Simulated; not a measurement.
The parent structure is Ca(OH)2 (space group P-3m1, No. 164; a = 3.623 Å, c = 5.001 Å; layered).

(Cell as relaxed with PBE.)

Levels (PAW): PBE (420 eV, no SOC); PBEsol (420 eV, spin-orbit coupling left out).

Each level relaxes its own structure.

```csv
base,PBE,PBEsol
volume per atom,11.37 Å³,10.47 Å³
lattice parameter a,3.623 Å,3.561 Å
band gap,4.09 eV,4.19 eV
```

One thing is altered: a hydrostatic pressure of 7 GPa.

```json
[
 {"quantity": "valence-band top at Γ (three highest levels, from the VBM)", "PBE": "0.00, 0.00, -1.34 eV", "PBEsol": "0.00, 0.00, -1.47 eV"},
 {"quantity": "band gap", "PBE": "4.70 eV", "PBEsol": "4.72 eV"},
 {"quantity": "volume per atom", "PBE": "9.69 Å³", "PBEsol": "9.23 Å³"}
]
```

PBE's band gap lies 0.02 eV below PBEsol's; PBE's volume per atom lies 0.466 Å³ above PBEsol's (5.0 %). Neither level is exact; PBEsol is the comparison here, not a measurement.

Load acts through the strain it causes; cell and atoms are relaxed under it. Whether these cells are dynamically stable was not tested. No other phases were tried under pressure. No dispersion term is included, though the crystal is made of layers, chains or molecules, so its spacings can come out too wide.
